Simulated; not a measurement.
**Pressure series in LiFeP**

The reference is LiFeP (space group P4/nmm, No. 129; non-magnetic).

```
CELL_PARAMETERS angstrom
      3.64623     0.00000     0.00000
      0.00000     3.64623     0.00000
      0.00000     0.00000     5.82187
ATOMIC_POSITIONS crystal
  Li 0.00000 0.50000 0.65402
  Li 0.50000 0.00000 0.34598
  Fe 0.00000 0.00000 0.00000
  Fe 0.50000 0.50000 0.00000
  P  0.50000 0.00000 0.79288
  P  0.00000 0.50000 0.20712
```

Cell and atoms are relaxed at each pressure.

Computed with DFT with PBEsol, PAW potentials and a 420 eV plane-wave cutoff, no spin-orbit coupling.

Notes on the quantities. enthalpy: H = E + PV relative to the base's energy.

```csv
change,c/a ratio,shortest interatomic distance,enthalpy
base,1.597,2.186 Å,–
pressure −2 GPa,1.608,2.192 Å,-0.16 eV/atom
pressure −1 GPa,1.602,2.189 Å,-0.08 eV/atom
pressure 0.3 GPa,1.595,2.185 Å,+0.02 eV/atom
pressure 0.7 GPa,1.593,2.184 Å,+0.06 eV/atom
pressure 1.5 GPa,1.590,2.182 Å,+0.12 eV/atom
pressure 3 GPa,1.585,2.178 Å,+0.24 eV/atom
pressure 5 GPa,1.580,2.173 Å,+0.39 eV/atom
pressure 7.5 GPa,1.574,2.167 Å,+0.58 eV/atom
pressure 10 GPa,1.569,2.162 Å,+0.76 eV/atom
```

Load acts through the strain it causes; cell and atoms are relaxed under it. Whether these cells are dynamically stable was not tested. Competing high-pressure phases were not computed. Seeded moments were not kept for the base. All final runs are without spin polarisation.
